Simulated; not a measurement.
A computed series for CdGa2Se4: response to strain

Base system: CdGa₂Se₄ (space group I-4, No. 82; a = 5.7263 Å, c = 10.7810 Å).

Strains are applied to the cell and any free atomic positions relax.

The values are results of DFT with PBEsol, PAW potentials and a 420 eV plane-wave cutoff, without spin-orbit coupling, not measurements.

Notes on the quantities. energy relative to the base: free energy F; pressure: mean of the normal stresses, compression positive.

```csv
case,shortest interatomic distance,energy relative to the base,pressure,width of the top valence band,largest internal atomic displacement
base,242.2 pm,0 meV/atom,0.0 kbar,0.88 eV,–
isotropic strain +0.75 %,243.0 pm,+1.4 meV/atom,-7.8 kbar,0.81 eV,0.025 Å
isotropic strain +1.50 %,243.7 pm,+5.5 meV/atom,-14.6 kbar,0.74 eV,0.051 Å
isotropic strain +2.25 %,244.4 pm,+12 meV/atom,-20.9 kbar,0.67 eV,0.077 Å
isotropic strain +3.00 %,245.0 pm,+21 meV/atom,-26.5 kbar,0.60 eV,0.104 Å
```

The levels and masses belong to the bands next to the band gap. No phonon test of stability was made.
